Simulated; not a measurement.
Bond-angle distributions (per cent of the angles at each element, bins of 10°) of a relaxed model of amorphous Al32O48 at 2.90 g/cm³. Level of theory: PBE, scalar-relativistic without spin-orbit coupling (plane waves to 420 eV, PAW).

The cell was made by melting and quenching with the CHGNet potential and then relaxed with DFT. O atoms were pushed apart under 1.9 Å during the dynamics, to hinder bonds among them. It is a model cell: composition and starting density were chosen by hand, and all elements were melted together. No dispersion term was used. Its density started from a set value of 2.86 and ended at 2.90 g/cm³. Cooling (nominally 1100 K/ps over its main leg) ran many orders faster than in experiment, which tends to leave more defects and strain. Values belong to this one cell and scatter from quench to quench. The volume was free in the relaxation, at fixed shape. Stress components on the final sampling reach 2.2 GPa.

Cut-offs for bonds: Al-Al 2.66 Å, Al-O 2.42 Å, O-O 1.58 Å. Two cations that share two anions don't count as bonded, nor two that share one unless they lie closer than Al-Al 2.59 Å.

| angle (°) | at Al | at O |
|---|---|---|
| 50-60 | 0 | 0 |
| 60-70 | 0 | 0 |
| 70-80 | 8 | 0 |
| 80-90 | 18 | 7 |
| 90-100 | 20 | 21 |
| 100-110 | 20 | 13 |
| 110-120 | 15 | 18 |
| 120-130 | 4 | 19 |
| 130-140 | 4 | 14 |
| 140-150 | 2 | 4 |
| 150-160 | 1 | 4 |
| 160-170 | 4 | 0 |
| 170-180 | 3 | 0 |

They go with these counts of neighbours within the cut-offs, cation contacts included: Al mean 4.6, most often 5; O mean 3.1, most often 3.
